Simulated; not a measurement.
Antifluorite Rb₂S, treated with r²SCANh (PAW).

Numerical settings: plane-wave cutoff 520 eV, 6×6×6 k mesh, Fermi–Dirac smearing 0.01 eV, scalar-relativistic PAW data made under PBE.

Computed at the level's own relaxed cell.

Q: Give the computed volume per atom, pressure derivative B′ of the bulk modulus and lattice parameter a.

A: 
volume per atom: 38.95 Å³/atom
pressure derivative B′ of the bulk modulus: 4.5
lattice parameter a: 7.761 Å

Computed values are for the static lattice.

It cost about 17 core-minutes (a rough figure) of CPU time.

The program is a first-principles code.
